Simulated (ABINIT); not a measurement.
Worked example: self-consistent single point of InSb (P1, 2 atoms in the cell) in ABINIT.

Method of the run: PBE, PAW (JTH v2.0 PBE PAW) (plane waves; ABINIT).

The change in words: lattice scaled by 1.015. Reference geometry:
```xyz
2
Lattice="0.0000 3.3166 3.3166 3.3166 0.0000 3.3166 3.3166 3.3166 0.0000" Properties=species:S:1:pos:R:3 pbc="T T T"
In    -0.0020     0.0154     0.0029
Sb     1.6603     1.6429     1.6554
```

Reference input (self-consistent single point, DFT, PBE, plane waves, PAW (JTH v2.0 PBE PAW)): pseudos = [In.GGA_PBE-JTH.xml, Sb.GGA_PBE-JTH.xml]; ecut = 20 Ha; pawecutdg = 40 Ha; pawxcdev = 0; ixc = 11; occopt = 6; tsmear = 0.1 eV; ngkpt = 5 5 5; nshiftk = 1; shiftk = 0 0 0; potentials = JTH v2.0 PBE PAW; nband = 19. This run's input differs from it in these lines:

```diff
@@ -3,3 +3,3 @@
 pseudos "In.GGA_PBE-JTH.xml, Sb.GGA_PBE-JTH.xml"
-acell 4.6903948431 4.6903948431 4.6903948431 Angstrom
+acell 4.7607505536 4.7607505536 4.7607505536 Angstrom
 rprim
```

Output, abridged:

```
--- !BeginCycle
solver: {iscf: 17, nstep: 100, nline: 4, wfoptalg: 10, }
tolerances: {tolvrs: 1.00E-10, }
...

     iter   Etot(hartree)      deltaE(h)  residm     nres2
 ETOT  1  -137.18342109908    -1.372E+02 4.378E+01 3.373E+01
 ETOT  2  -140.74414190002    -3.561E+00 9.300E-02 3.303E+01
 ETOT  3  -140.68881719788     5.532E-02 7.643E-02 9.287E+00
 ETOT  4  -140.66612403718     2.269E-02 1.434E-01 1.405E+00
 ETOT  5  -140.66097985532     5.144E-03 5.764E-03 1.328E-01
   [... 6 lines left out ...]
 ETOT 12  -140.66055564023    -2.023E-09 1.734E-05 4.272E-09
 ETOT 13  -140.66055564043    -1.981E-10 1.795E-05 1.149E-09
 ETOT 14  -140.66055564048    -5.650E-11 4.421E-06 1.242E-10
 ETOT 15  -140.66055564049    -4.775E-12 4.027E-06 2.441E-11
 At SCF step   15       nres2   =  2.44E-11 < tolvrs=  1.00E-10 =>converged.

 Cartesian components of stress tensor (hartree/bohr^3)
  sigma(1 1)=  5.65503602E-05  sigma(3 2)=  1.25578311E-06
  sigma(2 2)=  5.61355089E-05  sigma(3 1)= -1.12096411E-05
  sigma(3 3)=  5.65406302E-05  sigma(2 1)= -2.02722005E-06

 ----iterations are completed or convergence reached----

 reduced coordinates (array xred) for    2 atoms
       0.003057000000      0.997827000000      0.001585000000
       0.246943000000      0.252173000000      0.248415000000
 cartesian forces (eV/Angstrom) at end:
    1      0.01495963972971    -0.14727470221274    -0.02528863690571
    2     -0.01495963972971     0.14727470221274     0.02528863690571
 frms,max,avg= 8.6704756E-02 1.4727470E-01  -1.354E-04 -1.958E-03  2.102E-04 e/A
   [... lines left out ...]
 Fermi (or HOMO) energy (eV) =   3.29064   Average Vxc (eV)=  -8.06929
   [... lines left out ...]
'-kT*entropy'       : -1.01044385742788E-05
total_energy        : -1.40660557827506E+02
total_energy_eV     : -3.82756843300601E+03
...

-Cartesian components of stress tensor (GPa)         [Pressure= -1.6596E+00 GPa]
- sigma(1 1)=  1.66376876E+00  sigma(3 2)=  3.69464084E-02
- sigma(2 2)=  1.65156341E+00  sigma(3 1)= -3.29798973E-01
- sigma(3 3)=  1.66348249E+00  sigma(2 1)= -5.96428629E-02

 Calculation completed.
```

The run converged in 15 iterations. Against the reference run the free energy rises by 6.1 meV/atom, the pressure goes from -0.17 to -1.66 GPa and the largest force goes from 0.170 to 0.150 eV/Å.

The starting cell comes from a database of computed structures (which also holds hypothetical and non-ambient phases and stackings), without a prior relaxation at this level. Its atoms were displaced at random from the sites of space group no. 216. For this run, on top of that: lattice scaled by 1.015. The run gives no clean gap (levels at the Fermi energy touch, overlap or are partly filled at this smearing), which alone does not show that the compound is a metal.

Cost on one core of a shared machine: roughly 4 min.
